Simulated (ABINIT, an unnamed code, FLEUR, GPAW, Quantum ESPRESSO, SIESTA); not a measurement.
**One structure in several programs: Hf (P1, 4 atoms in the cell)**

Self-consistent single point.

```
CELL_PARAMETERS angstrom
      3.18216     0.00000     0.00000
     -1.59108     2.75583     0.00000
      0.00000     0.00000    10.23863
ATOMIC_POSITIONS crystal
  Hf 0.01086 0.00231 0.99253
  Hf 0.00081 0.00242 0.49747
  Hf 0.33778 0.67022 0.25433
  Hf 0.65055 0.32505 0.75568
```

Shared settings, as the unnamed code writes them: kpoints.mp_grid.grid = 4 4 1; scf.occupations.method = fermi_dirac; scf.occupations.width = 0.05 eV. Potentials and cutoffs stand in the table.

```csv
code,model,pressure (GPa),largest force (eV/Å),cutoff
ABINIT,"PBE, norm-conserving pseudopotentials (PseudoDojo nc-sr-05 PBE standard)",0.91,0.346,29 Ha
GPAW,"PBE, GPAW PAW datasets PBE (gpaw-data 1.0.1)",1.20,0.351,600 eV
unnamed code,"PBE, PAW files",0.81,0.339,420 eV
SIESTA,"GGA PBE, numerical atomic orbitals TZP, PseudoDojo PBE standard norm-conserving potentials (rewritten from UPF to PSML)",0.34,0.356,grid 300 Ry
Quantum ESPRESSO,"PBE, SSSP 1.1.2 efficiency (PBE) pseudopotentials",0.93,0.347,60 Ry
FLEUR,"PBE, all-electron FLAPW (FLEUR), scalar-relativistic valence",–,0.356,Kmax 3.8 1/bohr
```

Size of the force on each atom (eV/Å): Sizes of forces hide their directions.

```csv
code,Hf1,Hf2,Hf3,Hf4
ABINIT,0.346,0.024,0.074,0.320
GPAW,0.351,0.027,0.077,0.326
unnamed code,0.339,0.023,0.072,0.314
SIESTA,0.356,0.023,0.077,0.326
Quantum ESPRESSO,0.347,0.025,0.075,0.320
FLEUR,0.356,0.029,0.079,0.329
```

A dash marks a value that a program does not give, or that is left out as unsure.

On the unnamed code's run: spin-orbit coupling is off.

The spread over the programs that give each value: pressure within 0.86 GPa; largest force within 0.017 eV/Å.

SIESTA uses small atom-centred bases, whose incompleteness enters pressures, forces and empty levels differently from a plane-wave cutoff. FLEUR treats all electrons, but the usual bases taken here (sphere radii, linearisation, local orbitals, empty states) were not tested for convergence, so the values are no reference for the others. The unnamed code's pressure is given at a fixed set of plane waves, as the other plane-wave codes print theirs; with its correction for the finite basis it is 0.86 GPa.

On the base mesh (7 7 2) the same programs gave: the unnamed code pressure 1.34 GPa; Quantum ESPRESSO pressure 1.46 GPa; ABINIT pressure 1.44 GPa; GPAW pressure 1.71 GPa; SIESTA pressure 0.81 GPa.

The values differ from the base mesh's, so the mesh still matters here: the table compares the programs at equal settings.

The starting cell was generated: these elements placed on a structure prototype, without a prior relaxation; it need not be a known phase or ordering of this composition. Its atoms were displaced at random from the sites of space group no. 194.

Left out of this page: CP2K (on another mesh).

Keys are those of the unnamed code.
